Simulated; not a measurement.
**Effect of biaxial strain +0.74 %, plane normal [001], relaxed out of plane on Al3V**

Start from Al₃V (space group I4/mmm, No. 139; a = 3.739 Å, c = 8.247 Å; a cell from a computed database, its experimental status unchecked; relaxed with 0.1 eV smearing). Axes: x, y, z lie along a, b, c of the conventional cell.

Modification: biaxial strain +0.74 %, plane normal [001], relaxed out of plane (Cartesian); in-plane vectors clamped, the third vector and the atoms free.

Computed with PBEsol, without spin-orbit coupling. k-mesh 22×22×22 (Γ-centred); smearing 0.1 eV (Fermi–Dirac).

```csv
quantity,base,changed,shift
volume per atom,14.41 Å³,14.59 Å³,+0.175 Å³
shortest interatomic distance,4.996 bohr,5.033 bohr,+0.037 bohr
energy relative to the base (free energy F),0 meV/atom,+1.5 meV/atom,+1.5 meV/atom
"pressure (mean of the normal stresses, compression positive)",0.0 GPa,-1.5 GPa,-1.5 GPa
band gap,zero,zero,–
out-of-plane strain,–,-0.27 %,–
mean in-plane stress (compression positive),–,-2.3 GPa,–
```

Final structure (turned so that z lies along the plane normal):

```
CELL_PARAMETERS angstrom
      3.76662     0.00000     0.00000
      0.00000     3.76662     0.00000
      1.88331    -1.88331     4.11229
ATOMIC_POSITIONS crystal
  Al 0.50000 0.50000 0.00000
  Al 0.25000 0.25000 0.50000
  Al 0.75000 0.75000 0.50000
  V  0.00000 0.00000 0.00000
```

Cost of the whole job for the changed cell (relaxation, final SCF and bands): roughly 2.3 core-minutes.

No phonon test of stability was made. Seeded moments were not kept for the base. The final runs are not spin-polarised.
